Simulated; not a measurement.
Band offset of GaP/GaAs (001) on GaAs by the potential line-up, from a (001) superlattice of 6 double layers of GaP and 6 of GaAs (both in the zinc blende type), in-plane lattice that of GaAs; the cell holds Ga12P6As6. The bulk edges of GaP are also those of GaP stretched in plane to GaAs and relaxed along [001], not of unstrained GaP. Offsets are the edge of GaAs less that of GaP.

Values marked by level come from PBE (plane waves to 420 eV, PAW); r2SCAN (plane waves to 500 eV, PAW); HSE06 (plane waves to 420 eV, PAW); HSE06 with spin-orbit coupling (plane waves to 420 eV, PAW). Geometries and values that name no level are of the first. Values not marked SOC have no spin–orbit coupling; PBE gaps are too small against experiment. Its k-point mesh 8×8×1, Fermi–Dirac width 0.01 eV. HSE06 ran on meshes of its own (5×5×4, 4×4×3, 4×4×1); its edges and gaps are taken over the mesh and over extra points off it, mostly where PBE has its edges.

```json
[
 {"quantity (eV)": "valence edge over the bulk's mean potential (HSE06)", "GaP": "2.800", "GaAs": "1.198"},
 {"quantity (eV)": "conduction edge over the same (HSE06)", "GaP": "4.474", "GaAs": "2.193"}
]
```

In the superlattice the mean electrostatic potential energy in GaAs lies +1.726 eV against that in GaP (PBE).

### Question
Work out the offsets.

### Answer
Valence: 1.198 − (2.800) + (+1.726) = +0.12 eV. Conduction: 2.193 − (4.474) + (+1.726) = -0.55 eV.
